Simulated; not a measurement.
Take WS$_{2}$ in the 2H-MoS2 type structure (space group P6_3/mmc, No. 194; a = 3.115 Å, c = 11.773 Å; layered, stacked along the Cartesian z axis) as the base. Axes: x lies along a and z along c of the hexagonal cell.

Computed with PBEsol-D3(BJ)/PAW, no spin-orbit coupling.

Before the change:

| Quantity | Value |
|---|---|
| Band gap | 0.65 eV |
| Hole mass | 0.96 mₑ along c, 0.46 mₑ across (at Γ) |
| Valence-band top at Γ | 0.00, -1.26, -1.60 eV |

It is then changed as follows: uniaxial strain ε_xx = +1.05 %, all other strain components held at zero, atoms relaxed at fixed cell.

### Question
How does this affect the hole mass?

### Answer
The hole mass goes from 0.96 mₑ along c, 0.46 mₑ across (at Γ) to 0.42 mₑ along x, 0.47 mₑ along y, 1.00 mₑ along z (at Γ).

### Question
What happens to the valence-band top at Γ?

### Answer
The valence-band top at Γ (three highest levels, from the VBM) goes from 0.00, -1.26, -1.60 eV to 0.00, -1.25, -1.54 eV.

Spin-orbit coupling, missing from the scalar runs, can matter with W. Masses are band curvatures over ±0.01 Å⁻¹ around the edge. No phonon test of stability was made.
